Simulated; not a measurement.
Consider the following.

```
NaF
1.0
    0.04701     2.35059     2.35059
    2.35059     0.04701     2.35059
    2.39760     2.39760     0.00000
Na F
1 1
Direct
  0.00000   0.00000   0.00000
  0.50000   0.50000   0.50000
```

No spin polarisation.

Level of theory: plane-wave PAW DFT at the PBE level (unnamed code 420 eV), without spin-orbit coupling. Γ-centred 12×12×12 mesh, Fermi–Dirac width 0.05 eV.

Q: Predict the space group, electron mass, gap character and band gap.

A: 
- Space group: Immm (No. 71)
- Electron mass: 0.56 mₑ (at Γ)
- Gap character: direct at Γ
- Band gap: 6.03 eV

The cells carry an imposed strain or load. Masses are band curvatures over ±0.01 Å⁻¹ around the edge. Stability against distortions was not tested. The cell was made from NaF in the rock salt structure (space group Fm-3m, No. 225) by this change: tensor shear ε_xy = +2.00 %.
